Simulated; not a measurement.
## A self-consistent single point of NiAuO₂ (R-3m, 4 atoms in the cell) with the unnamed code

Method: LDA (PW92), PAW files made with PBE (plane waves; the unnamed code).

The input file:

Unnamed-code input:
```yaml
crystal:
  lattice:
    - [1.513024, 0.873545, 6.182012]
    - [-1.513024, 0.873545, 6.182012]
    - [0.000000, -1.747090, 6.182012]
  atoms:
    - { symbol: Ni, position: [0.500000, 0.500000, 0.500000], spin: 2.0 }
    - { symbol: Au, position: [0.000000, 0.000000, 0.000000] }
    - { symbol: O, position: [0.887669, 0.887669, 0.887669] }
    - { symbol: O, position: [0.112331, 0.112331, 0.112331] }
kpoints:
  mp_grid: { grid: [8, 8, 8] }
hamiltonian:
  xc: lda
  pseudopotentials: { paw: { folder: ./paw }, kind: paw }
magnetization:
  spin_polarized: true
scf:
  occupations: { method: gaussian, width: 0.136 }
output:
  forces: true
  eigenvalues: true
  stress: true
```

Output, abridged:

```
WARN basis.ecutwfc = 420 eV, the default
basis.fft_grid_basis auto: the FFT boxes are laid along the combinations [[1, 0, -1], [0, 1, -1], [0, 0, 1]] of the cell's own vectors, 3.026, 3.026 and 6.424 …
Pseudopotentials: kind: paw
Pseudopotential: Ni, paw, valence charge 18
Pseudopotential: Au, paw, valence charge 19
Pseudopotential: O, paw, valence charge 6
Crystal: 4 atoms, lattice volume = 49.024 Å³
Basis set: ecut = 420 eV, 939 PW (Γ), FFT grids on a1−a3, a2−a3, a3
Bands: 31, of which v1, the nominal top of the filled ones, is band 25 counted from 1 (24 counted from 0)
Symmetry: 12 space group operations
Space group: R-3m (ITA 166), of the structure as read, at distance tolerance 3.7e-5 Å
Magnetic group: BNS 166.97 (UNI 1327), of the structure as read, at distance tolerance 3.7e-5 Å
k-points: 65 of 512
PAW frozen core: Ni, regenerated for the run's functional, and the local potential with it
PAW frozen core: Au, regenerated for the run's functional, and the local potential with it
PAW frozen core: O, regenerated for the run's functional, and the local potential with it
Initial density: superposition of atomic densities (chi_scale 0.1, normalization cell, long waves kept (reshape's long-wave potential 0.70 eV rms))
Starting moments: Σ|m| = 2 μB on 1 of 4 sites
Initial wavefunctions: pseudopotential atomic-orbital guess
Eigensolver: davidson
Functional: x = slater, c = lda
SCF iter   1: F=—  HF=-19756.416888 eV  |F-HF|=—  |Δ(HF+E_count)|=         —  Δρ=3.61e-1 (↑1.41e-1 ↓3.61e-1)  dr2=1.92e2  dr2_m=8.07e0  M=0.017 μB ∫|m|=0.111 μB  β_m=0.30  ethr=3.10e-3  ⟨swp⟩=5.2  Hψ=14989  notcnv=0
Mixer restart at iter 1: flushing history
all-band conjugate gradients solve this SCF's bands
preconditioner: auto → Kerker (q_TF=auto, 2.728 Å⁻¹)
spin=Collinear: Kerker preconditioning applied to the charge; magnetization (m = ρ↑ − ρ↓) channel mixes plain (no charge-response kernel on spin).
SCF iter   2: F=—  HF=-19750.449459 eV  |F-HF|=—  |Δ(HF+E_count)|=    5.97e0  Δρ=8.48e-2 (↑7.82e-2 ↓8.48e-2)  dr2=1.29e1  dr2_m=1.97e0  M=0.478 μB ∫|m|=0.515 μB  β_m=0.32  ethr=3.10e-3  ⟨swp⟩=3.7  Hψ=11309  notcnv=0  defer=155
SCF iter   3: F=—  HF=-19748.514632 eV  |F-HF|=—  |Δ(HF+E_count)|=    1.93e0  Δρ=7.03e-2 (↑4.47e-2 ↓7.03e-2)  dr2=9.31e0  dr2_m=1.03e0  M=0.387 μB ∫|m|=0.435 μB  β_m=0.46  ethr=3.10e-3  ⟨swp⟩=2.3  Hψ=8737  notcnv=0  defer=155
SCF iter   4: F=—  HF=-19746.892721 eV  |F-HF|=—  |Δ(HF+E_count)|=    1.62e0  Δρ=4.36e-2 (↑2.73e-2 ↓4.36e-2)  dr2=1.60e0  dr2_m=5.25e-2  M=0.566 μB ∫|m|=0.627 μB  β_m=0.60  ethr=3.10e-3  ⟨swp⟩=3.1  Hψ=7888  notcnv=0  defer=157
SCF iter   5: F=—  HF=-19747.182450 eV  |F-HF|=—  |Δ(HF+E_count)|=   2.90e-1  Δρ=1.81e-2 (↑1.18e-2 ↓1.81e-2)  dr2=3.68e-1  dr2_m=9.61e-3  M=0.591 μB ∫|m|=0.626 μB  β_m=0.80  ethr=3.10e-3  ⟨swp⟩=2.2  Hψ=6283  notcnv=0  defer=153
SCF iter   6: F=—  HF=-19747.201724 eV  |F-HF|=—  |Δ(HF+E_count)|=   1.93e-2  Δρ=6.16e-3 (↑6.16e-3 ↓5.93e-3)  dr2=6.33e-2  dr2_m=6.89e-3  M=0.696 μB ∫|m|=0.749 μB  β_m=0.79  ethr=7.51e-4  ⟨swp⟩=2.0  Hψ=6528  notcnv=0  defer=153
SCF iter   7: F=—  HF=-19747.197016 eV  |F-HF|=—  |Δ(HF+E_count)|=   4.71e-3  Δρ=4.54e-3 (↑4.18e-3 ↓4.54e-3)  dr2=5.55e-2  dr2_m=6.06e-5  M=0.684 μB ∫|m|=0.740 μB  β_m=0.90  ethr=1.29e-4  ⟨swp⟩=2.0  Hψ=5300  notcnv=0  defer=153
SCF iter   8: F=—  HF=-19747.192662 eV  |F-HF|=—  |Δ(HF+E_count)|=   4.35e-3  Δρ=1.60e-3 (↑1.01e-3 ↓1.60e-3)  dr2=8.18e-3  dr2_m=6.52e-5  M=0.695 μB ∫|m|=0.745 μB  β_m=0.86  ethr=1.13e-4  ⟨swp⟩=1.7  Hψ=4157  notcnv=0  defer=154
SCF iter   9: F=—  HF=-19747.191963 eV  |F-HF|=—  |Δ(HF+E_count)|=   6.99e-4  Δρ=7.57e-4 (↑7.55e-4 ↓7.57e-4)  dr2=4.01e-4  dr2_m=1.96e-4  M=0.695 μB ∫|m|=0.737 μB  β_m=0.93  ethr=1.67e-5  ⟨swp⟩=1.0  Hψ=4030  notcnv=0  defer=155
SCF iter  10: F=—  HF=-19747.191892 eV  |F-HF|=—  |Δ(HF+E_count)|=   7.10e-5  Δρ=5.89e-4 (↑3.16e-4 ↓5.89e-4)  dr2=3.17e-4  dr2_m=1.29e-5  M=0.691 μB ∫|m|=0.730 μB  β_m=0.97  ethr=8.19e-7  ⟨swp⟩=2.2  Hψ=5285  notcnv=0  defer=155
SCF iter  11: F=—  HF=-19747.191904 eV  |F-HF|=—  |Δ(HF+E_count)|=   1.15e-5  Δρ=1.28e-4 (↑6.21e-5 ↓1.28e-4)  dr2=1.34e-5  dr2_m=5.43e-7  M=0.690 μB ∫|m|=0.728 μB  β_m=0.81  ethr=6.47e-7  ⟨swp⟩=1.8  Hψ=5214  notcnv=0  defer=155
SCF iter  12: F=—  HF=-19747.191901 eV  |F-HF|=—  |Δ(HF+E_count)|=   2.35e-6  Δρ=4.05e-5 (↑4.05e-5 ↓2.83e-5)  dr2=1.66e-6  dr2_m=4.02e-8  M=0.690 μB ∫|m|=0.728 μB  β_m=0.83  ethr=2.74e-8  ⟨swp⟩=2.2  Hψ=6351  notcnv=0  defer=155
SCF iter  13: F=—  HF=-19747.191901 eV  |F-HF|=—  |Δ(HF+E_count)|=   8.72e-8  Δρ=6.84e-6 (↑6.84e-6 ↓4.60e-6)  dr2=5.08e-8  dr2_m=2.73e-9  M=0.690 μB ∫|m|=0.728 μB  β_m=0.91  ethr=3.39e-9  ⟨swp⟩=2.0  Hψ=4470  notcnv=0  defer=155
SCF iter  14: F=-19747.191901 eV  HF=-19747.191901 eV  |F-HF|=6.86e-9  |Δ(HF+E_count)|=   1.11e-8  Δρ=3.09e-6 (↑2.39e-6 ↓3.09e-6)  dr2=1.06e-8  dr2_m=1.25e-9  M=0.690 μB ∫|m|=0.727 μB  ethr=1.04e-10  ⟨swp⟩=8.2  Hψ=17090  notcnv=0
SCF 1 converged in 14 iterations: F = -19747.191901 eV  dr2 = 1.06e-8
SCF converged after 14 iterations
Magnetization: 0.6902 μB (24.8451 up, 24.1549 down)
Absolute magnetization: 0.7273 μB (∫|ρ↑−ρ↓|, with the PAW one-centre terms)
Spin contamination: 0.0231 ħ² per cell (⟨S²⟩ above its minimum at these occupations)
Per-site moments (μB) at R_I (Å): [(0.5445597338754559, 0.8319629801548564), (-0.011169468479455326, 0.8593590925903501), (0.06388960678777332, 0.8319629801548564), (0.06388960678777321, 0.8319629801548567)]
Free energy (F): -19747.191901 eV
Harris-Foulkes:  -19747.191901 eV  (|F-HF|=6.86e-9)
Internal energy: -19747.168421 eV  (E = F + TS)
E sigma→0 (E₀):  -19747.180161 eV
Entropy (-TS):   -0.023480 eV (-5.870 meV/atom)
Fermi energy:    12.184575 eV
--- Per-component energies (eV) ---
  E_band       = -720.374503
  E_kinetic    = 1237.523192
  E_local      = -6306.324117  (includes V_loc(G=0)·N_el)
  E_nonlocal   = 101.712663
  E_hartree    = 2952.288987
  E_xc         = -461.826040
  E_vxc        = -580.875402  (∫ρ·V_xc dr)
  E_paw        = -11334.261996  (= ΣΔE_a)
  E_vpaw       = -1076.995791  (= ΣTr[D̂ρ^β])
  E_aug_tail   = 0.003774  (compensation charges beyond the density's cutoff)
  E_ewald      = -5937.435595
  E_core_change = 1.150710  (= ΣΔE_core)
  E_smearing   = -0.023480  (= −TS)
  E_closure    = -0.000000  (closes the sum)
  Σ components = -19747.191901   (vs F -19747.191901, Δ=0.00e0)
--- Forces (eV/Å), atoms counted from 1 ---
  atom   1  Ni     0.00000000    -0.00000000     0.00000000
  atom   2  Au     0.00000000     0.00000000     0.00000000
  atom   3  O      0.00000000     0.00000000    -0.60403257
  atom   4  O     -0.00000000    -0.00000000     0.60403257
  max |Σ_I F_I| component: 1.39e-17 eV/Å
--- Stress (GPa, compression-positive) ---
      -19.537515      -0.000000       0.000000
       -0.000000     -19.537515       0.000000
        0.000000       0.000000     -23.815105
  P = ⅓ Tr σ = -20.9634 GPa (-209.634 kbar)
  The stress holds the Pulay correction. Without it, at fixed plane waves, as pw.x and ABINIT print it: P = -21.4241 GPa
--- Band table (eV; the first three rows and the last of 130) ---
  k-point 0 ↑: bands = ["-93.2908", "-91.1235", "-51.9584", "-51.9584", "-51.8237", "-44.7410", "-44.3424", "-44.3424", "-7.4023", "-5.9138", "4.0031", "5.8656", "6.6917", "6.6917", "8.4427", "8.4427", "8.5354", "9.3770", "9.3770", "9.6284", [...]
  k-point 1 ↑: bands = ["-93.2903", "-91.1233", "-51.9612", "-51.9591", "-51.8233", "-44.7395", "-44.3559", "-44.3459", "-7.2712", "-5.8997", "4.1779", "6.1987", "6.3800", "6.7525", "8.2899", "8.6656", "8.6877", "8.9290", "9.0387", "9.2091", [...]
  k-point 2 ↑: bands = ["-93.2890", "-91.1228", "-51.9679", "-51.9608", "-51.8224", "-44.7360", "-44.3884", "-44.3543", "-6.9276", "-5.8770", "4.5807", "5.9041", "6.7860", "6.9104", "7.4834", "8.3163", "8.3874", "8.6964", "9.3170", "9.4124", [...]
  k-point 64 ↓: bands = ["-93.2982", "-90.4407", "-51.2879", "-51.2879", "-51.1829", "-44.7570", "-44.3471", "-44.3471", "-7.1079", "-6.0901", "5.7109", "5.7515", "6.3012", "7.2082", "7.2082", "8.4380", "8.4380", "8.4618", "8.4618", "10.5273", [...]
```

The run converged in 14 iterations.

The starting cell comes from a database of computed structures (which also holds hypothetical and non-ambient phases and stackings), without a prior relaxation at this level. Its lattice was rescaled by a random factor within 2.5 % of one. Spin-orbit coupling is off. With one magnetic atom in the cell only a parallel order is possible. With a pressure of about -21 GPa the cell is away from its equilibrium volume at this level. The unnamed code's pressure includes its estimate of the finite-basis (Pulay) stress.
